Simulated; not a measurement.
Subject: the formation energy of Fe_Mo in Mo (bcc, Im-3m). Reaction: 53 Mo (bcc) + Fe (bcc) → cell A.

Cell A: a supercell of 54 sites of Mo (bcc, Im-3m) with Fe on a Mo site (8 Mo at 2.73 Å); spin state with PBE: net moment 2.8 μB a cell, k-point mesh 4×4×4.
```
FeMo53
1.0
    9.48326     0.00000     0.00000
    0.00000     9.48326     0.00000
    0.00000     0.00000     9.48326
Fe Mo
1 53
Cartesian
  0.00000   0.00000   0.00000
  1.57614   1.57614   1.57614
  0.00000   0.00000   3.13682
  1.57983   1.57983   4.74163
  0.00000   0.00000   6.34643
  1.57614   1.57614   7.90712
  0.00000   3.13682   0.00000
  1.57983   4.74163   1.57983
  0.00000   3.15815   3.15815
  1.57871   4.74163   4.74163
  0.00000   3.15815   6.32511
  1.57983   4.74163   7.90343
  0.00000   6.34643   0.00000
  1.57614   7.90712   1.57614
  0.00000   6.32511   3.15815
  1.57983   7.90343   4.74163
  0.00000   6.32511   6.32511
  1.57614   7.90712   7.90712
  3.13682   0.00000   0.00000
  4.74163   1.57983   1.57983
  3.15815   0.00000   3.15815
  4.74163   1.57871   4.74163
  3.15815   0.00000   6.32511
  4.74163   1.57983   7.90343
  3.15815   3.15815   0.00000
  4.74163   4.74163   1.57871
  3.16210   3.16210   3.16210
  4.74163   4.74163   4.74163
  3.16210   3.16210   6.32116
  4.74163   4.74163   7.90454
  3.15815   6.32511   0.00000
  4.74163   7.90343   1.57983
  3.16210   6.32116   3.16210
  4.74163   7.90454   4.74163
  3.16210   6.32116   6.32116
  4.74163   7.90343   7.90343
  6.34643   0.00000   0.00000
  7.90712   1.57614   1.57614
  6.32511   0.00000   3.15815
  7.90343   1.57983   4.74163
  6.32511   0.00000   6.32511
  7.90712   1.57614   7.90712
  6.32511   3.15815   0.00000
  7.90343   4.74163   1.57983
  6.32116   3.16210   3.16210
  7.90454   4.74163   4.74163
  6.32116   3.16210   6.32116
  7.90343   4.74163   7.90343
  6.32511   6.32511   0.00000
  7.90712   7.90712   1.57614
  6.32116   6.32116   3.16210
  7.90343   7.90343   4.74163
  6.32116   6.32116   6.32116
  7.90712   7.90712   7.90712
```

Reference: Mo (bcc, Im-3m), 54 atoms in the cell, the relaxed perfect crystal repeated, atoms not moved again; spin state with PBE: run without spin, k-point mesh 4×4×4 on the run's own vectors.

Reference: Fe (bcc, Im-3m), 1 atom in the cell; spin state with PBE: net moment 2.2 μB a cell, k-point mesh 30×30×30 on the run's own vectors. Conventional cell: a = b = c = 2.8320 Å, α = β = γ = 90.00°.

Plane-wave PAW calculations with the program, its default PAW set, cutoff 500 eV. The structures are at rest with PBE, within the held lattices; other levels are single points on them. Neutral cells; Fermi-Dirac smearing of at most 0.10 eV in the solids, energies taken to zero width. The lattices are those relaxed with PBE, so at other levels the solids can be strained. Larger cells are relaxed from a start prepared with the learned potential CHGNet, on a coarser mesh till forces fall under 0.03 eV/Å, which some starts already meet. A dispersion term (D3(BJ), or D4 for r2SCAN) was computed beside these levels and is taken off wherever the name lacks it. The PAW files were made for PBE and serve at the other functionals too. Space groups of crystals are read within 0.01 Å. No zero-point or thermal terms. No structure search was made; lower ones may exist. No search over spin orders was made beyond those shown. Values are for these cell sizes. The state moves with the level: A has a net moment of 3.2 μB with r2SCAN and 2.8 μB with PBE; Fe (bcc) has a net moment of 2.6 μB with r2SCAN and 2.2 μB with PBE. Mesh and cell size may move defect energies by 0.1 eV or more. Cell A has symmetry Pm-3m within 0.02 Å and got no random move, so less symmetric positions, which may lie lower, weren't tried.

Q: What is the computed value (r2SCAN)?

A: 0.66 eV, for 53 Mo (bcc) + Fe (bcc) → cell A.
